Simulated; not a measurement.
CsCl-type AuZn (cubic form, which distorts at low temperature), treated with r²SCAN (plane waves, PAW).

Settings: plane-wave cutoff 600 eV, 20×20×20 k mesh, Fermi–Dirac smearing of a width set by the program, scalar-relativistic PAW data made under PBE.

Computed at the level's own relaxed cell.

```
CELL_PARAMETERS angstrom
      3.14885     0.00000     0.00000
      0.00000     3.14885     0.00000
      0.00000     0.00000     3.14885
ATOMIC_POSITIONS crystal
  Zn 0.50000 0.50000 0.50000
  Au 0.00000 0.00000 0.00000
```

Problem. Give the elastic tensor (Voigt notation, GPa, ions relaxed, in the Cartesian axes of the cell as printed).

Solution. 
```
  137.8   133.3   133.3     0.0     0.0     0.0
  133.3   137.8   133.3     0.0     0.0     0.0
  133.3   133.3   137.8     0.0     0.0     0.0
    0.0     0.0     0.0    51.1     0.0     0.0
    0.0     0.0     0.0     0.0    51.1     0.0
    0.0     0.0     0.0     0.0     0.0    51.1
```

Note: symmetry holds this phase in the static calculation, where it need not be a minimum.

Spin–orbit coupling is not included; it can shift volumes and moduli of such heavy elements.

Static lattice: no zero-point or thermal effects.
